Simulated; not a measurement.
Take SiSe2 (space group Ibam, No. 72; a = 6.3014 Å, b = 9.3016 Å, c = 5.8556 Å; made of chains) as the base.

It is then changed as follows: cell and atoms relaxed at a pressure of 0.3 GPa.

Levels (PAW): PBEsol (420 eV, no SOC); r2SCAN (500 eV, without spin-orbit coupling); HSE06 (420 eV, no spin-orbit coupling).

At the geometry relaxed with PBEsol, these levels gave the following band gaps, in shuffled order: (a) 1.55 eV, (b) 2.53 eV, (c) 1.96 eV.

Match each gap to its level.

(a) PBEsol; (b) HSE06; (c) r2SCAN.

Single points use the geometry relaxed with PBEsol. HSE06 was sampled on its mesh, a few special points and the semilocal edge points, so its gap is an upper bound. Load acts through the strain it causes; cell and atoms are relaxed under it. Stability against distortions was not tested. No dispersion term is included in the PBEsol runs.
